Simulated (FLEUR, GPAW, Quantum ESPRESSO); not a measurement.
EuHg₂ (P6/mmm, 3 atoms in the cell) computed with different codes at matched settings

Self-consistent single point.

```xyz
3
Lattice="5.0200 0.0000 0.0000 -2.5100 4.3474 0.0000 0.0000 0.0000 3.7197" Properties=species:S:1:pos:R:3 pbc="T T T"
Eu     0.0000     0.0000     0.0000
Hg     0.0000     2.8983     1.8598
Hg     2.5100     1.4491     1.8598
```
Moments meant for the start (each program seeds them in its own way; μB, in the order of the atoms Eu Hg Hg): 7.0 0.0 0.0.

All programs got the same cell, k-point mesh and kind of occupations, and the same starting moments (in FLEUR's words: jspins = 2; fermiSmearingEnergy = 0.00367493 Htr; mesh (inpgen div1-3) = 5 5 6); potentials, basis and cutoffs are each program's usual ones.

| code | model | pressure (GPa) | size of the net moment (μB/atom) | cutoff |
|---|---|---|---|---|
| FLEUR | LDA (Perdew-Zunger), all-electron FLAPW (FLEUR), scalar-relativistic valence | – | 2.33 | Kmax 3.9 1/bohr |
| GPAW | LDA (Perdew-Wang 92), GPAW PAW datasets LDA (gpaw-data 1.0.1) | -4.88 | 2.34 | 800 eV |
| Quantum ESPRESSO | LDA (PZ), SSSP 1.1.2 efficiency (PBE) pseudopotentials | -5.86 | 2.32 | 60 Ry |

A dash marks a value that a program does not give, or that is left out as unsure.

The spread over the programs that give each value: pressure within 0.98 GPa; size of the net moment within 0.02 μB/atom.

The starting cell comes from a database of computed structures (which also holds hypothetical and non-ambient phases and stackings), without a prior relaxation at this level. On FLEUR's run: Spin-orbit coupling is off. With one magnetic atom in the cell only a parallel order is possible. With U or open f shells several self-consistent states can exist. The f electrons are in the valence without U or exact exchange, which can misplace them near the Fermi level. Spin-orbit terms, which matter for f shells, are left out. Values depend on the basis (sphere radii, cutoffs, local orbitals), which need not be converged.

Question: Why do the programs differ, and what cannot be compared?

Answer: Differences of this kind can come from the potentials, where these differ, and from what each basis and cutoff leave unconverged. The valence holds different numbers of electrons (FLEUR 53, GPAW 53, Quantum ESPRESSO 57). The zero of total energies and Fermi levels follows the potentials and each program's conventions, so they are not compared here. FLEUR treats all electrons, but the usual bases taken here (sphere radii, linearisation, local orbitals, empty states) were not tested for convergence, so the values are no reference for the others. Site moments depend on each program's spheres or projections; the total moment of the cell does not.

Left out of this page: unnamed code (with a known weakness of the program); Elk (stopped by limits of time or memory).
